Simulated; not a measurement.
Start of a relaxation of (MgS)7/(ZnS)7 zinc blende (110) superlattice on Si (MgS held in this type, which need not be the stable form):

```yaml
crystal:
  lattice:
    - [3.86904, 0.00000, 0.00000]
    - [0.00000, 5.46735, 0.00000]
    - [0.00000, 0.00000, 27.96709]
  atoms:
    - { symbol: Mg, position: [0.00000, 0.00000, 0.00000] }
    - { symbol: S, position: [0.50000, 0.25000, 0.00000] }
    - { symbol: Mg, position: [0.50000, 0.50000, 0.07412] }
    - { symbol: S, position: [0.00000, 0.75000, 0.07412] }
    - { symbol: Mg, position: [0.00000, 0.00000, 0.14823] }
    - { symbol: S, position: [0.50000, 0.25000, 0.14823] }
    - { symbol: Mg, position: [0.50000, 0.50000, 0.22235] }
    - { symbol: S, position: [0.00000, 0.75000, 0.22235] }
    - { symbol: Mg, position: [0.00000, 0.00000, 0.29646] }
    - { symbol: S, position: [0.50000, 0.25000, 0.29646] }
    - { symbol: Mg, position: [0.50000, 0.50000, 0.37058] }
    - { symbol: S, position: [0.00000, 0.75000, 0.37058] }
    - { symbol: Mg, position: [0.00000, 0.00000, 0.44469] }
    - { symbol: S, position: [0.50000, 0.25000, 0.44469] }
    - { symbol: Zn, position: [0.50000, 0.50000, 0.51612] }
    - { symbol: S, position: [0.00000, 0.75000, 0.51612] }
    - { symbol: Zn, position: [0.00000, 0.00000, 0.58486] }
    - { symbol: S, position: [0.50000, 0.25000, 0.58486] }
    - { symbol: Zn, position: [0.50000, 0.50000, 0.65361] }
    - { symbol: S, position: [0.00000, 0.75000, 0.65361] }
    - { symbol: Zn, position: [0.00000, 0.00000, 0.72235] }
    - { symbol: S, position: [0.50000, 0.25000, 0.72235] }
    - { symbol: Zn, position: [0.50000, 0.50000, 0.79109] }
    - { symbol: S, position: [0.00000, 0.75000, 0.79109] }
    - { symbol: Zn, position: [0.00000, 0.00000, 0.85983] }
    - { symbol: S, position: [0.50000, 0.25000, 0.85983] }
    - { symbol: Zn, position: [0.50000, 0.50000, 0.92857] }
    - { symbol: S, position: [0.00000, 0.75000, 0.92857] }
```

Computed with PBE (plane waves to 420 eV, PAW). No spin–orbit coupling. Its k-point mesh 6×5×1, Fermi–Dirac width 0.01 eV.

Held fixed: cell quantities a, b, angles; free forces relaxed under 0.02 eV/Å.

Question: What does it relax into, and how much energy is released?

Answer: The energy falls by 0.199 eV, and the end has space group Pmm2, which the start had and the run cannot lower.

```yaml
crystal:
  lattice:
    - [3.86904, 0.00000, 0.00000]
    - [0.00000, 5.46735, 0.00000]
    - [0.00000, 0.00000, 28.07597]
  atoms:
    - { symbol: Mg, position: [0.00000, 0.99710, 0.99847] }
    - { symbol: S, position: [0.50000, 0.26489, 0.99827] }
    - { symbol: Mg, position: [0.50000, 0.49941, 0.07295] }
    - { symbol: S, position: [0.00000, 0.76677, 0.07331] }
    - { symbol: Mg, position: [0.00000, 0.99973, 0.14782] }
    - { symbol: S, position: [0.50000, 0.26706, 0.14767] }
    - { symbol: Mg, position: [0.50000, 0.49949, 0.22235] }
    - { symbol: S, position: [0.00000, 0.76682, 0.22235] }
    - { symbol: Mg, position: [0.00000, 0.99973, 0.29688] }
    - { symbol: S, position: [0.50000, 0.26706, 0.29702] }
    - { symbol: Mg, position: [0.50000, 0.49941, 0.37174] }
    - { symbol: S, position: [0.00000, 0.76677, 0.37139] }
    - { symbol: Mg, position: [0.00000, 0.99710, 0.44623] }
    - { symbol: S, position: [0.50000, 0.26489, 0.44642] }
    - { symbol: Zn, position: [0.50000, 0.49457, 0.51747] }
    - { symbol: S, position: [0.00000, 0.74079, 0.51802] }
    - { symbol: Zn, position: [0.00000, 0.99310, 0.58594] }
    - { symbol: S, position: [0.50000, 0.24140, 0.58550] }
    - { symbol: Zn, position: [0.50000, 0.49298, 0.65391] }
    - { symbol: S, position: [0.00000, 0.74155, 0.65413] }
    - { symbol: Zn, position: [0.00000, 0.99316, 0.72235] }
    - { symbol: S, position: [0.50000, 0.24183, 0.72235] }
    - { symbol: Zn, position: [0.50000, 0.49298, 0.79079] }
    - { symbol: S, position: [0.00000, 0.74155, 0.79057] }
    - { symbol: Zn, position: [0.00000, 0.99310, 0.85875] }
    - { symbol: S, position: [0.50000, 0.24140, 0.85919] }
    - { symbol: Zn, position: [0.50000, 0.49457, 0.92723] }
    - { symbol: S, position: [0.00000, 0.74079, 0.92667] }
```
